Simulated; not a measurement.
Starting geometry of a relaxation of a model of amorphous Ga24O37Mg, as a machine-learned potential (CHGNet) left it. It is a model cell: composition and starting density were chosen by hand, and all elements were melted together.

```xyz
62
Lattice="9.1624 0.0000 0.0000 0.0000 9.1624 0.0000 0.0000 0.0000 9.1624" Properties=species:S:1:pos:R:3 pbc="T T T"
Ga     1.3941     8.9272     2.4199
Ga     5.1479     2.3573     8.9425
Ga     0.4355     4.1409     5.9203
Ga     5.0850     6.9906     4.1218
Ga     3.0884     6.3095     1.8759
Ga     7.1504     0.0151     3.8195
Ga     1.7582     7.2076     5.0970
Ga     5.7770     4.3858     2.6347
Ga     3.8825     6.9873     7.2909
Ga     6.8937     6.9201     8.6629
Ga     1.8607     1.3840     5.1607
Ga     7.5167     2.0368     6.7586
Ga     0.6964     8.8534     7.4912
Ga     7.8199     6.7295     5.9247
Ga     7.9690     3.9371     0.9176
Ga     2.5960     4.4759     8.1716
Ga     1.9417     2.9472     1.4344
Ga     4.8127     8.7222     0.6153
Ga     3.1782     4.3007     4.0322
Ga     4.2068     1.2842     3.0862
Ga     5.6218     4.4956     6.3548
Ga     4.9823     0.5112     6.2367
Ga     0.6595     6.7637     0.4402
Ga     8.0950     0.6110     0.7520
O      3.1639     8.2053     1.6637
O      0.1749     2.7022     0.9591
O      6.7924     0.7392     5.5640
O      4.9942     1.2709     1.3614
O      5.4453     5.1356     4.6415
O      3.8387     5.1344     6.9453
O      5.3474     8.8528     3.4202
O      0.8908     4.4340     7.6204
O      0.6537     1.2780     6.6038
O      4.9208     6.0795     2.3428
O      8.2383     5.8194     0.3528
O      6.7558     5.7904     7.0920
O      7.6501     4.4607     2.7282
O      4.5403     3.1471     3.3688
O      0.2676     5.9678     5.1337
O      4.6053     0.6028     8.0671
O      4.8230     7.7906     5.8975
O      8.5021     0.4593     2.6054
O      3.0588     6.2800     4.1968
O      6.8112     8.3588     0.7178
O      7.4174     1.6852     8.5749
O      2.1103     7.7126     6.8720
O      3.6995     1.2017     5.0532
O      1.8154     3.3106     4.9429
O      5.6092     2.8086     7.0601
O      2.3059     4.5470     2.3646
O      0.8520     7.0515     2.2964
O      7.9125     3.5116     5.7670
O      1.3363     8.8579     4.3608
O      2.3554     6.0708     0.0825
O      4.9504     7.0809     8.7828
O      3.2130     3.0610     0.0124
O      7.2834     7.2904     4.2398
O      8.2935     7.8216     7.3270
O      0.5825     8.7621     0.2190
O      6.0877     3.7900     0.7427
O      2.3014     1.4760     2.5798
Mg     8.5605     6.0768     3.2156
```

Computed with PBE, scalar-relativistic without spin-orbit coupling (plane waves to 420 eV, PAW). Sampling: the zone centre alone; Fermi-Dirac width 0.02 eV; no spin polarisation. The cell is held.

Bonds are counted up to Ga-Ga 2.68 Å, Ga-O 2.60 Å, Ga-Mg 2.94 Å, O-O 1.58 Å, O-Mg 2.48 Å, Mg-Mg 3.19 Å. Two cations that share two anions don't count as bonded, nor two that share one unless they lie closer than Ga-Ga 2.61 Å, Ga-Mg 2.86 Å, Mg-Mg 3.10 Å.

**Question.** What does the relaxation do?

**Answer.** The energy falls by 3 meV/atom in 12 steps, and the largest force component goes from 0.26 to 0.027 eV/Å. The run converged. Stress components of up to 2.7 GPa stay. Mean coordination at one set of cut-offs (metal atoms count anions alone where O, N, F or Cl are present): Ga 4.71 to 4.67, O 3.16 to 3.14, Mg 4.00 to 4.00.

**Question.** Which 6 atoms move most, and how (Å, apart from the cell's own change and a common shift)?

**Answer.** 
```tsv
atom	dx	dy	dz
O29	-0.26	-0.09	0.06
Ga19	0.19	0.04	0.08
O48	0.17	0.04	0.08
Ga8	-0.03	-0.04	-0.17
O26	0.11	0.13	-0.01
O43	0.01	0.14	-0.06
```
